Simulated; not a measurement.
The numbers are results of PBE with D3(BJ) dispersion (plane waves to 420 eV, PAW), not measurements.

End structure:

```xyz
2
Lattice="2.8840 0.0000 0.0000 -1.4420 2.4976 0.0000 0.0000 0.0000 38.5000" Properties=species:S:1:pos:R:3 pbc="T T T"
Au     0.0000     0.0000     7.9155
Au     0.0000     1.6651    10.4395
```

Electrostatic potential energy of an electron, averaged over planes parallel to the surface, in eV from the Fermi level (the smooth potential of the PAW method: the depth of the wells at the atoms depends on the pseudopotentials, and the all-electron wells are deeper), for a thin layer of composition Au (2 atoms a cell, 2.5 Å from the lowest to the highest atom), a constructed model, named by its composition alone, at the in-plane lattice given:

(z (Å), V (eV)): (3.42, 5.54); (3.71, 5.54); (3.99, 5.54); (4.28, 5.54); (4.56, 5.54); (4.85, 5.53); (5.13, 5.52); (5.42, 5.49); (5.70, 5.42); (5.99, 5.27); (6.27, 4.92); (6.56, 4.12); (6.84, 2.24); (7.13, -2.82); (7.41, -10.41); (7.70, -15.40); (7.99, -16.43); (8.27, -13.56); (8.56, -7.00); (8.84, -0.30); (9.13, 1.97); (9.41, 1.01); (9.70, -4.25); (9.98, -11.55); (10.27, -15.85); (10.55, -16.22); (10.84, -12.67); (11.12, -5.59); (11.41, 0.95); (11.69, 3.61); (11.98, 4.70); (12.26, 5.17); (12.55, 5.38); (12.83, 5.47); (13.12, 5.51); (13.40, 5.53); (13.69, 5.54); (13.97, 5.54); (14.26, 5.54); (14.54, 5.54); (14.83, 5.54)

Slab: 2 atoms; k 12x12x1, smearing 0.1 eV, dipole-corrected; all atoms relaxed; symmetry of the start imposed; no spin, no spin-orbit, no U.

The vacuum level lies 5.54 eV above the Fermi level over the top face and 5.54 eV above it under the bottom face.
